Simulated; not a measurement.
```yaml
crystal:
  lattice:
    - [4.04175, 0.00000, 0.00000]
    - [-2.02088, 3.50026, 0.00000]
    - [0.00000, 0.00000, 6.64287]
  atoms:
    - { symbol: Al, position: [0.00000, 0.00000, 0.00029] }
    - { symbol: As, position: [0.00000, 0.00000, 0.37471] }
    - { symbol: Al, position: [0.66667, 0.33333, 0.50029] }
    - { symbol: As, position: [0.66667, 0.33333, 0.87471] }
```

Levels used, each named beside its values: PBE (plane waves to 420 eV, PAW); HSE06 (plane waves to 420 eV, PAW). Geometries and values that name no level are of the first. No spin–orbit coupling; PBE gaps are too small against experiment. Its k-point mesh 9×9×5, Fermi–Dirac width 0.01 eV. HSE06 ran on meshes of its own (6×6×3); its edges and gaps are taken over the mesh and over extra points off it, mostly where PBE has its edges.

Which polytype is this, and how does it compare with the cubic form?

AlAs 2H (hh), stacking AC, hexagonality 100 %, space group P6_3mc (in a form that need not be the stable one); +5.7 meV/atom against 3C, layer spacing over a = 0.8218 (ideal 0.8165), HSE06 gap 2.37 eV.
